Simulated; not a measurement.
## BaZrO3, pressure series

Consider BaZrO₃ in the cubic perovskite structure (space group Pm-3m, No. 221).

```xyz
5
Lattice="4.2271 0.0000 0.0000 0.0000 4.2271 0.0000 0.0000 0.0000 4.2271" Properties=species:S:1:pos:R:3 pbc="T T T"
Ba     0.0000     0.0000     0.0000
Zr     2.1136     2.1136     2.1136
O      0.0000     2.1136     2.1136
O      2.1136     2.1136     0.0000
O      2.1136     0.0000     2.1136
```

Cell and atoms are relaxed at each pressure.

Method: Kohn–Sham DFT with the PBE functional, run with PAW and 420 eV plane waves, without spin-orbit coupling, earlier PAW set.

Notes on the quantities. electron mass: degenerate bands, along [100]. width of the top valence band: uneven by about 0.05 eV for numerical reasons, so its small steps up to 30 GPa show no trend.

| case | width of the top valence band | electron mass | shortest interatomic distance | density | gap character |
|---|---|---|---|---|---|
| base | 0.87 eV | 0.36, 0.36, 2.8 mₑ (at Γ) | 2.114 Å | 6.08 g/cm³ | indirect, R → Γ |
| pressure −2 GPa | 0.81 eV | 0.37, 0.37, 2.9 mₑ (at Γ) | 2.123 Å | 6.00 g/cm³ | indirect, R → Γ |
| pressure −1 GPa | 0.82 eV | 0.36, 0.36, 2.9 mₑ (at Γ) | 2.118 Å | 6.04 g/cm³ | indirect, R → Γ |
| pressure 3 GPa | 0.87 eV | 0.36, 0.36, 2.8 mₑ (at Γ) | [?] | 6.20 g/cm³ | indirect, R → Γ |
| pressure 7 GPa | 0.88 eV | [?] | 2.084 Å | 6.34 g/cm³ | indirect, R → Γ |
| pressure 15 GPa | 0.88 eV | 0.34, 0.34, 2.6 mₑ (at Γ) | 2.056 Å | 6.61 g/cm³ | indirect, R → Γ |
| pressure 30 GPa | 0.86 eV | 0.32, 0.32, 2.5 mₑ (at Γ) | 2.013 Å | 7.03 g/cm³ | direct at Γ |
| pressure 50 GPa | 1.01 eV | 0.31, 0.31, 2.4 mₑ (at Γ) | 1.970 Å | 7.50 g/cm³ | direct at Γ |
| pressure 75 GPa | 1.15 eV | 0.29, 0.29, 2.3 mₑ (at Γ) | 1.929 Å | 8.00 g/cm³ | direct at Γ |
| pressure 100 GPa | 1.36 eV | 0.28, 0.28, 2.2 mₑ (at Γ) | 1.895 Å | 8.43 g/cm³ | direct at Γ |

What belongs in the blanks?


- pressure 3 GPa, shortest interatomic distance: 2.100 Å
- pressure 7 GPa, electron mass: 0.35, 0.35, 2.7 mₑ (at Γ)

Load acts through the strain it causes; cell and atoms are relaxed under it. Masses are band curvatures over ±0.01 Å⁻¹ around the edge. No phonon test of stability was made. No other phases were tried under pressure.
